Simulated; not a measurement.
Structure of liquid or glassy (it is in mid-quench) Si16Ge8O48 (periodic cell): The frame is taken from the quench, at a set temperature of 2465 K (mean kinetic temperature of the ramp that ends there 2849 K), run with the CHGNet potential and a short-range wall. O atoms were pushed apart under 1.9 Å during the dynamics, to hinder bonds among them. The volume is set by the preparation, not predicted. It is a model cell: composition and starting density were chosen by hand, and all elements were melted together. The stretch lasted under a few ps.

```yaml
crystal:
  lattice:
    - [10.11095, 0.00000, 0.00000]
    - [0.00000, 10.11095, 0.00000]
    - [0.00000, 0.00000, 10.11095]
  atoms:
    - { symbol: Si, position: [0.37240, 0.71415, 0.15206] }
    - { symbol: Si, position: [0.86879, 0.28114, 0.34353] }
    - { symbol: Si, position: [0.12739, 0.90255, 0.23841] }
    - { symbol: Si, position: [0.34501, 0.60902, 0.90893] }
    - { symbol: Si, position: [0.17535, 0.09551, 0.62415] }
    - { symbol: Si, position: [0.28517, 0.13856, 0.34092] }
    - { symbol: Si, position: [0.94032, 0.73730, 0.39653] }
    - { symbol: Si, position: [0.22082, 0.15625, 0.88354] }
    - { symbol: Si, position: [0.37046, 0.45679, 0.29859] }
    - { symbol: Si, position: [0.94485, 0.46452, 0.67069] }
    - { symbol: Si, position: [0.99637, 0.95847, 0.96168] }
    - { symbol: Si, position: [0.11867, 0.81421, 0.75880] }
    - { symbol: Si, position: [0.59679, 0.00084, 0.70108] }
    - { symbol: Si, position: [0.88594, 0.14731, 0.60733] }
    - { symbol: Si, position: [0.61096, 0.36039, 0.47893] }
    - { symbol: Si, position: [0.50129, 0.14570, 0.96452] }
    - { symbol: Ge, position: [0.64884, 0.73742, 0.30930] }
    - { symbol: Ge, position: [0.73897, 0.74366, 0.59844] }
    - { symbol: Ge, position: [0.79068, 0.51310, 0.06515] }
    - { symbol: Ge, position: [0.52718, 0.02196, 0.42828] }
    - { symbol: Ge, position: [0.58520, 0.43524, 0.80080] }
    - { symbol: Ge, position: [0.76157, 0.18244, 0.07581] }
    - { symbol: Ge, position: [0.08395, 0.44976, 0.43142] }
    - { symbol: Ge, position: [0.09014, 0.47600, 0.95559] }
    - { symbol: O, position: [0.99737, 0.59463, 0.38704] }
    - { symbol: O, position: [0.74401, 0.08640, 0.64958] }
    - { symbol: O, position: [0.23989, 0.54095, 0.01750] }
    - { symbol: O, position: [0.35861, 0.00800, 0.37414] }
    - { symbol: O, position: [0.68148, 0.65343, 0.11716] }
    - { symbol: O, position: [0.49860, 0.31513, 0.92567] }
    - { symbol: O, position: [0.00606, 0.35217, 0.31151] }
    - { symbol: O, position: [0.07154, 0.80026, 0.31446] }
    - { symbol: O, position: [0.60149, 0.12129, 0.09077] }
    - { symbol: O, position: [0.51726, 0.43051, 0.36662] }
    - { symbol: O, position: [0.21428, 0.17510, 0.49104] }
    - { symbol: O, position: [0.85089, 0.33304, 0.67763] }
    - { symbol: O, position: [0.15376, 0.05846, 0.26364] }
    - { symbol: O, position: [0.67031, 0.85918, 0.70273] }
    - { symbol: O, position: [0.21227, 0.32187, 0.89937] }
    - { symbol: O, position: [0.41181, 0.52433, 0.78361] }
    - { symbol: O, position: [0.34765, 0.09204, 0.97096] }
    - { symbol: O, position: [0.88852, 0.13680, 0.43763] }
    - { symbol: O, position: [0.88904, 0.80984, 0.51828] }
    - { symbol: O, position: [0.85687, 0.61514, 0.63288] }
    - { symbol: O, position: [0.79253, 0.24204, 0.22360] }
    - { symbol: O, position: [0.28973, 0.14470, 0.73133] }
    - { symbol: O, position: [0.63168, 0.69858, 0.48746] }
    - { symbol: O, position: [0.84042, 0.04342, 0.00486] }
    - { symbol: O, position: [0.35703, 0.26589, 0.27138] }
    - { symbol: O, position: [0.60055, 0.36630, 0.64197] }
    - { symbol: O, position: [0.76474, 0.37421, 0.42917] }
    - { symbol: O, position: [0.23668, 0.73820, 0.84504] }
    - { symbol: O, position: [0.57002, 0.20261, 0.46498] }
    - { symbol: O, position: [0.55979, 0.05459, 0.84261] }
    - { symbol: O, position: [0.09118, 0.44374, 0.60141] }
    - { symbol: O, position: [0.51459, 0.78195, 0.22848] }
    - { symbol: O, position: [0.13089, 0.03119, 0.90239] }
    - { symbol: O, position: [0.76152, 0.34954, 0.99081] }
    - { symbol: O, position: [0.95275, 0.56301, 0.05672] }
    - { symbol: O, position: [0.16873, 0.93013, 0.67185] }
    - { symbol: O, position: [0.66751, 0.55739, 0.85124] }
    - { symbol: O, position: [0.98200, 0.49395, 0.82844] }
    - { symbol: O, position: [0.25968, 0.46521, 0.40321] }
    - { symbol: O, position: [0.66772, 0.91626, 0.39924] }
    - { symbol: O, position: [0.37119, 0.59609, 0.22915] }
    - { symbol: O, position: [0.97190, 0.82762, 0.83345] }
    - { symbol: O, position: [0.82280, 0.74888, 0.27446] }
    - { symbol: O, position: [0.44299, 0.68805, 0.98849] }
    - { symbol: O, position: [0.02865, 0.93729, 0.11886] }
    - { symbol: O, position: [0.02620, 0.09984, 0.66124] }
    - { symbol: O, position: [0.49112, 0.01988, 0.58200] }
    - { symbol: O, position: [0.25187, 0.80101, 0.15624] }
```

Level of theory: PBE, scalar-relativistic without spin-orbit coupling (plane waves to 420 eV, PAW). Sampling: the zone centre alone; Fermi-Dirac width 0.1 eV; no spin polarisation.

Problem. What static pressure (without the ions' kinetic part) does the frame have on this sampling and cutoff?

Solution. 2.69 GPa

Problem. What forces act on the atoms?

Solution. 
| atom | Fx | Fy | Fz |
|---|---|---|---|
| Si1 | 7.14 | 7.95 | -6.31 |
| Si2 | -0.14 | -1.65 | 6.79 |
| Si3 | 6.07 | 6.64 | -8.62 |
| Si4 | -1.80 | -2.34 | -6.11 |
| Si5 | 4.20 | -0.73 | 0.25 |
| Si6 | -3.55 | 2.15 | -0.58 |
| Si7 | -0.53 | 0.75 | -5.80 |
| Si8 | 5.23 | 2.83 | -0.05 |
| Si9 | 2.99 | -4.96 | 1.68 |
| Si10 | -3.32 | 1.59 | 2.08 |
| Si11 | -2.42 | 0.49 | 2.07 |
| Si12 | 1.29 | -0.67 | 3.00 |
| Si13 | 3.28 | 1.44 | -1.53 |
| Si14 | -4.55 | 2.41 | -1.60 |
| Si15 | -0.77 | -3.43 | 0.55 |
| Si16 | -0.66 | 2.48 | -1.81 |
| Ge17 | 3.83 | 1.48 | 0.76 |
| Ge18 | 3.71 | 0.62 | 2.04 |
| Ge19 | -3.84 | 2.17 | -1.62 |
| Ge20 | 4.14 | 1.36 | -5.24 |
| Ge21 | -5.90 | -4.02 | -0.50 |
| Ge22 | -0.37 | -0.15 | -4.05 |
| Ge23 | 2.00 | 2.04 | -1.74 |
| Ge24 | 0.25 | -1.36 | 0.74 |
| O25 | 0.99 | -3.25 | 0.98 |
| O26 | 0.40 | -0.11 | 0.92 |
| O27 | -0.55 | 0.30 | -0.47 |
| O28 | 3.04 | -2.23 | -0.42 |
| O29 | 1.04 | -3.84 | -0.17 |
| O30 | 1.11 | -2.01 | -0.53 |
| O31 | 1.15 | -0.28 | -0.13 |
| O32 | -4.86 | -6.62 | 8.47 |
| O33 | -1.32 | -0.14 | -0.23 |
| O34 | -0.49 | 2.04 | -0.29 |
| O35 | -0.28 | -0.30 | -0.84 |
| O36 | 2.24 | -2.35 | -1.43 |
| O37 | 1.91 | 1.49 | 1.33 |
| O38 | -0.33 | -1.21 | 1.22 |
| O39 | -3.06 | -0.95 | 1.05 |
| O40 | -0.99 | 0.84 | 1.57 |
| O41 | 0.34 | 1.26 | 1.07 |
| O42 | 0.70 | 2.67 | 1.12 |
| O43 | -0.28 | 2.90 | 2.80 |
| O44 | 1.54 | -3.75 | 1.33 |
| O45 | -1.09 | -0.60 | -1.35 |
| O46 | -2.60 | -0.07 | -0.07 |
| O47 | -3.35 | -3.27 | -3.06 |
| O48 | 2.55 | -0.71 | -1.91 |
| O49 | -1.17 | 1.13 | -0.47 |
| O50 | -0.57 | 0.91 | -1.18 |
| O51 | 1.00 | 0.91 | -0.57 |
| O52 | -1.64 | -0.33 | -1.74 |
| O53 | -0.03 | -0.53 | -1.81 |
| O54 | 0.01 | 0.06 | 0.30 |
| O55 | -0.86 | -0.10 | 0.40 |
| O56 | -4.64 | 1.27 | -1.81 |
| O57 | -3.96 | -1.34 | 0.78 |
| O58 | 0.82 | -0.89 | 0.94 |
| O59 | 2.74 | -0.95 | 0.46 |
| O60 | 1.47 | -0.63 | -2.49 |
| O61 | 4.31 | 3.86 | 2.56 |
| O62 | 0.22 | 0.37 | -1.81 |
| O63 | -3.70 | 0.22 | 1.84 |
| O64 | -1.88 | 1.42 | -1.11 |
| O65 | -0.44 | -9.90 | 4.56 |
| O66 | 1.55 | 2.08 | 1.73 |
| O67 | 1.45 | -0.26 | 2.22 |
| O68 | 1.07 | 2.91 | 5.39 |
| O69 | -1.36 | -1.08 | -3.62 |
| O70 | -3.17 | 1.70 | 0.89 |
| O71 | -1.64 | -1.83 | 8.40 |
| O72 | -3.64 | 4.11 | 0.80 |
(forces in eV/Å)
